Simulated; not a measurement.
Consider PbS in the rock salt structure (space group Fm-3m, No. 225; a = 5.903 Å).

One thing is altered: the cell is scaled by 1.0058 in all directions; the atoms relax in the strained cell.

Levels (PAW, earlier PAW set): PBEsol (420 eV, no spin-orbit coupling); PBEsol+SOC (420 eV, spin-orbit coupling included).

The geometry is relaxed with PBEsol.

| Quantity | Result |
|---|---|
| PBEsol gap character | direct at L |
| PBEsol pressure | -1.00 GPa |
| PBEsol band gap | 0.27 eV |

Problem. What does PBEsol+SOC give at this geometry for the gap character, pressure and band gap?

Solution. The gap character remains direct at L; the pressure falls by 0.43 GPa to -1.43 GPa; the band gap decreases by 0.102 eV (0.27 eV → 0.16 eV).

Single points use the geometry relaxed with PBEsol. Differences between runs with and without spin-orbit coupling are approximate. Spin-orbit coupling, missing from the scalar runs, can matter with Pb. Whether these cells are dynamically stable was not tested. A zero or small gap of PbS can be the functional's error rather than a property of the material. With spin-orbit coupling, semilocal functionals can also invert the order of the band edges at L in lead chalcogenides. The gaps here are magnitudes and the order was not checked, so their difference need not be the full shift of the levels.
